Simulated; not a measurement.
Base system: BN in the zinc blende structure (space group F-43m, No. 216).

```
BN
1.0
    0.00000     1.81234     1.81234
    1.81234     0.00000     1.81234
    1.81234     1.81234     0.00000
B N
1 1
Direct
  0.00000   0.00000   0.00000
  0.25000   0.25000   0.25000
```

Cartesian axes are those of the cell as printed.

Method: PBE, PAW, 420 eV (without spin-orbit coupling).

Before the change:

* **Smallest direct gap**: 8.79 eV
* **Band gap**: 4.46 eV

Now apply this change: uniaxial strain ε_zz = −3.00 %, all other strain components held at zero, atoms relaxed at fixed cell.

### Question
Predict the new smallest direct gap.

### Answer
The smallest direct gap falls by 0.185 eV to 8.61 eV.

### Question
Estimate the effect on the band gap.

### Answer
The band gap shrinks by 0.51 eV (4.46 eV → 3.95 eV).

No phonon test of stability was made.
